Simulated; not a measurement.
Input and output of a self-consistent single point for PtAl2 (P1, 3 atoms in the cell) (unnamed code).

Computed with PBE (plane waves, PAW; the unnamed code).

The change in words: atoms moved at random. Reference geometry:
```yaml
crystal:
  lattice:
    - [0.00000, 2.94407, 2.94407]
    - [2.94407, 0.00000, 2.94407]
    - [2.94407, 2.94407, 0.00000]
  atoms:
    - { symbol: Al, position: [0.25000, 0.25000, 0.25000] }
    - { symbol: Al, position: [0.75000, 0.75000, 0.75000] }
    - { symbol: Pt, position: [0.00000, 0.00000, 0.00000] }
```

Reference input (self-consistent single point, DFT, PBE, plane waves, default PAW files): kpoints.mp_grid.grid = 8 8 8; hamiltonian.xc = pbe; hamiltonian.pseudopotentials = {kind: paw} (the program's default PAW files); scf.occupations.method = fermi_dirac; scf.occupations.width = 0.136 eV. This run's input differs from it in these lines:

Unnamed-code input:
```diff
@@ -6,5 +6,5 @@
   atoms:
-    - { symbol: Al, position: [0.25000000, 0.25000000, 0.25000000] }
-    - { symbol: Al, position: [0.75000000, 0.75000000, 0.75000000] }
-    - { symbol: Pt, position: [0.00000000, 0.00000000, 0.00000000] }
+    - { symbol: Al, position: [0.25419800, 0.25266500, 0.25408100] }
+    - { symbol: Al, position: [0.75156400, 0.73482600, 0.75370700] }
+    - { symbol: Pt, position: [-0.00576200, 0.01250800, -0.00778900] }
 kpoints:
```

Output (repeated stretches shortened):

```
SCF iter   1: F=—  HF=-13600.638065 eV  |F-HF|=—  |Δ(HF+E_count)|=         —  Δρ=1.97e-3  dr2=2.57e-3  ethr=1.77e-3  ⟨swp⟩=5.2  Hψ=21623  notcnv=0
all-band conjugate gradients solve this SCF's bands
preconditioner: auto → Kerker (q_TF=auto, 2.406 Å⁻¹)
SCF iter   2: F=—  HF=-13600.638068 eV  |F-HF|=—  |Δ(HF+E_count)|=   2.93e-6  Δρ=9.49e-4  dr2=4.62e-4  ethr=1.07e-5  ⟨swp⟩=1.9  Hψ=7051  notcnv=0
SCF iter   3: F=—  HF=-13600.638036 eV  |F-HF|=—  |Δ(HF+E_count)|=   3.23e-5  Δρ=2.83e-4  dr2=4.43e-5  ethr=1.92e-6  ⟨swp⟩=2.1  Hψ=6252  notcnv=0
SCF iter   4: F=—  HF=-13600.638014 eV  |F-HF|=—  |Δ(HF+E_count)|=   2.22e-5  Δρ=5.02e-5  dr2=1.35e-6  ethr=1.85e-7  ⟨swp⟩=2.4  Hψ=6262  notcnv=0
iter 5 did not close the SCF: its close was put off for the readings that it lacked (scf_convergence_deferred on its scf_iter line)
SCF iter   5: F=-13600.638014 eV  HF=-13600.638014 eV  |F-HF|=2.03e-8  |Δ(HF+E_count)|=   3.60e-7  Δρ=1.03e-5  dr2=9.09e-8  ethr=5.63e-9  ⟨swp⟩=2.4  Hψ=5896  notcnv=0
SCF iter   6: F=-13600.638014 eV  HF=-13600.638014 eV  |F-HF|=2.56e-9  |Δ(HF+E_count)|=   1.10e-9  Δρ=4.38e-6  dr2=1.23e-8  ethr=3.79e-10  ⟨swp⟩=2.2  Hψ=14820  notcnv=0
SCF 1 converged in 6 iterations: F = -13600.638014 eV  dr2 = 1.23e-8
Free energy (F): -13600.638014 eV
Internal energy: -13600.559287 eV  (E = F + TS)
E sigma→0 (E₀):  -13600.598651 eV
Entropy (-TS):   -0.078726 eV (-26.242 meV/atom)
Fermi energy:    11.582041 eV
--- Forces (eV/Å), atoms counted from 1 ---
  atom   1  Al    -0.14098149    -0.30984667    -0.12310214
  atom   2  Al     0.39591677    -0.29731165     0.45543626
  atom   3  Pt    -0.25493684     0.60715958    -0.33233558
--- Stress (GPa, compression-positive) ---
        4.656278      -1.768062      -0.101723
       -1.768062       4.462287      -1.644273
       -0.101723      -1.644273       4.654963
  P = ⅓ Tr σ = 4.5912 GPa (45.912 kbar)
  The stress holds the Pulay correction. Without it, at fixed plane waves, as pw.x and ABINIT print it: P = 4.5300 GPa
```

The run converged in 6 iterations. Against the reference run the free energy goes up by 13.4 meV/atom, the pressure goes from 4.16 to 4.59 GPa and the largest force goes from 0.000 to 0.738 eV/Å.

The starting cell has typed, rounded lattice constants, without a prior relaxation at this level. Its lattice was rescaled by a random factor within 2.5 % of one. For this run, on top of that: atoms moved at random. Spin polarisation is off. With a pressure of about 5 GPa the cell is away from its equilibrium volume at this level. The unnamed code's pressure includes its estimate of the finite-basis (Pulay) stress.
